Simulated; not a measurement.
# (Si,Ge): Ge7Si

A 16-atom cell of (Si,Ge) started in the hexagonal diamond (lonsdaleite) structure, site fractions Si 0.125, Ge 0.875, short-range order -0.14 among the nearest mixed sites of the first mixed sublattice (0 is random, a negative value favours unlike neighbours), space group Cm at the end.

The mixing enthalpy is taken against the end members in the hexagonal diamond (lonsdaleite) type (which need not be the stable form of every end member), relaxed in the same cell and mesh.

Levels used, each named beside its values: PBE (plane waves to 420 eV, PAW); PBE with spin-orbit coupling (plane waves to 420 eV, PAW); HSE06 (plane waves to 420 eV, PAW). Geometries and values that name no level are of the first. Values not marked SOC have no spin–orbit coupling; PBE gaps are too small against experiment. Its k-point mesh 4×4×4, Fermi–Dirac width 0.01 eV. HSE06 ran on meshes of its own (3×3×3); its edges and gaps are taken over the mesh and over extra points off it, mostly where PBE has its edges.

volume per atom: 23.36 Å³
Ge–Ge bonds (within 1.22 times the sum of covalent radii): 2.487 Å on average, from 2.469 to 2.502 (24)
Ge–Si bonds (within 1.22 times the sum of covalent radii): 2.442 Å on average, from 2.434 to 2.455 (8)
mixing enthalpy per site of the mixed sublattice: 9 meV
departure of the mean lattice parameter from Vegard's line: under 0.15 %, inside the noise of the relaxations
HSE06 gap (3×3×3 mesh): 0.40 eV
PBE+SOC gap over the mesh and listed points off it: 0.05 eV

```xyz
16
Lattice="-4.0295 0.0005 -6.6451 4.0295 0.0005 -6.6451 4.0295 -6.9797 0.0005" Properties=species:S:1:pos:R:3 pbc="T T T"
Ge     2.0147    -1.1288    -6.2443
Ge    -2.0147    -1.1621    -6.1786
Ge     4.0588    -4.6707    -6.2431
Ge    -0.0294    -4.6707    -6.2431
Ge    -0.0041    -2.3214    -7.0628
Ge     4.0335    -2.3214    -7.0628
Ge     2.0147    -5.8234    -7.0520
Si     6.0442    -5.8194    -7.0723
Ge     0.0244    -2.3079    -9.5650
Ge    -0.0244    -2.3084    -2.9199
Ge     2.0147    -5.8203    -9.5411
Ge     2.0147    -5.8463    -2.8819
Ge     2.0147    -1.1575    -3.7520
Si     2.0147    -1.1575   -10.3721
Ge     4.0332    -4.6572    -3.7409
Ge     4.0258    -4.6567   -10.3860
```
